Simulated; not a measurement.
**Bulk modulus B0 of Al₄C₃ (R-3m, No. 166) at several levels of theory**

No measured value is used here.

```csv
level (code),value (GPa),cell (Å³/atom)
LDA,173,11.20
PBEsol,(withheld),11.48
r²SCAN,171,11.46
```

Q: Fill in the missing entries.

A: 
- PBEsol, value (GPa): 165

Each level is taken at its own relaxed cell. Cutoffs differ between the levels. The program's density-functional and Hartree–Fock values are scalar-relativistic unless marked +SOC, with PAW data made under PBE.
